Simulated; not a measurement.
**KMgF3: response to strain**

The reference is KMgF$_{3}$ in the cubic perovskite structure (space group Pm-3m, No. 221; a = 4.054 Å). Axes: x, y, z lie along the cube axes.

Strains are applied to the cell and any free atomic positions relax; under biaxial strain the out-of-plane vector relaxes too.

Levels (PAW): PBE (420 eV, scalar-relativistic without spin-orbit coupling); PBEsol (420 eV, scalar-relativistic without spin-orbit coupling).

The base cell above is that of PBE; each level relaxes its own structures.

Notes on the quantities. pressure: mean of the normal stresses, compression positive.

```json
[
 {"case": "biaxial strain −2.53 %, plane normal [110], relaxed out of plane", "pressure, PBE": "2.60 GPa", "pressure, PBEsol": "2.83 GPa"},
 {"case": "biaxial strain −0.95 %, plane normal [111], relaxed out of plane", "pressure, PBE": "0.92 GPa", "pressure, PBEsol": "0.97 GPa"},
 {"case": "isotropic strain −1.62 %", "pressure, PBE": "3.62 GPa", "pressure, PBEsol": "3.97 GPa"},
 {"case": "isotropic strain −1.34 %", "pressure, PBE": "2.93 GPa", "pressure, PBEsol": "3.22 GPa"}
]
```

The two levels differ by at most about 0.35 GPa. They put the cases in the same order.

Stability against distortions was not tested.
